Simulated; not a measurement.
GaP under load (space group R3m), PBE with spin-orbit coupling, rigid bands. Condition of this run: biaxial stress in (111) of -1.4 GPa (compression positive) (the target of the relaxation). Band gap 1.49 eV, N_c = 1.40e19 cm⁻³ and N_v = 1.11e19 cm⁻³ at 300 K, conductivity masses of 0.281 mₑ (electrons) and 0.403 mₑ (holes). Take k_BT = 0.02585 eV.

**Question.** Find the intrinsic carrier density and the intrinsic Fermi level.

**Answer.** n_i = √(N_c N_v) exp(−E_g/2k_BT) = 1.25e19 × exp(−28.82) = 3.8e6 cm⁻³. The level lies (k_BT/2) ln(N_v/N_c) = -3 meV from mid-gap (positive towards the conduction band). Each 0.1 eV added to the gap lowers n_i by a factor of 6.9.

**Question.** What thermal injection velocity √(2k_BT/πm) limits a ballistic channel?

**Answer.** 1.01e7 cm/s for electrons and 8.48e6 cm/s for holes, a ratio of √(m_h/m_e) = 1.20, for dilute carriers.

**Question.** A film of it is 2 nm thick. Estimate the confinement energies in an infinite well.

**Answer.** ħ²π²/(2m t²) = 0.376 eV·nm²/(m/mₑ × t²) gives 335 meV for electrons and 233 meV for holes, so the gap would widen to about 2.06 eV. Finite barriers and nonparabolic bands lower this, and with several valleys or bands the heaviest mass along the normal sets the lowest level, not this average.

Rigid bands with the computed gap; masses take one relaxation time for all states. Geometry: cell and atoms relaxed with PBEsol.
